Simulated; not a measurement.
The reference is CdTe in the rock salt structure (space group Fm-3m, No. 225; a model cell).

```xyz
2
Lattice="0.0000 3.0111 3.0111 3.0111 0.0000 3.0111 3.0111 3.0111 0.0000" Properties=species:S:1:pos:R:3 pbc="T T T"
Cd     3.0111     3.0111     3.0111
Te     0.0000     0.0000     0.0000
```

Calculations: plane-wave PAW DFT at the PBE-D3(BJ) level (unnamed code 420 eV), scalar-relativistic without spin-orbit coupling.

One change was made to it. Results:

```tsv
quantity	base	after
density	7.30 g/cm³	7.49 g/cm³
shortest interatomic distance	5.690 bohr	5.642 bohr
```

Task: Which of these changes matches the shifts?
(A) pressure 10 GPa
(B) pressure 0.3 GPa
(C) pressure 0.7 GPa
(D) pressure −2 GPa
(E) pressure 1.5 GPa

Result: E, pressure 1.5 GPa. For comparison, the density in the other runs: pressure −2 GPa gives 7.00 g/cm³; pressure 0.7 GPa gives 7.39 g/cm³; pressure 10 GPa gives 8.34 g/cm³; pressure 0.3 GPa gives 7.34 g/cm³.

Load acts through the strain it causes; cell and atoms are relaxed under it. Stability against distortions was not tested. Competing high-pressure phases were not computed. The base started in Pnma and relaxed to Fm-3m at this level. The final runs are not spin-polarised. This is not the structure that CdTe has at room temperature and ambient pressure.
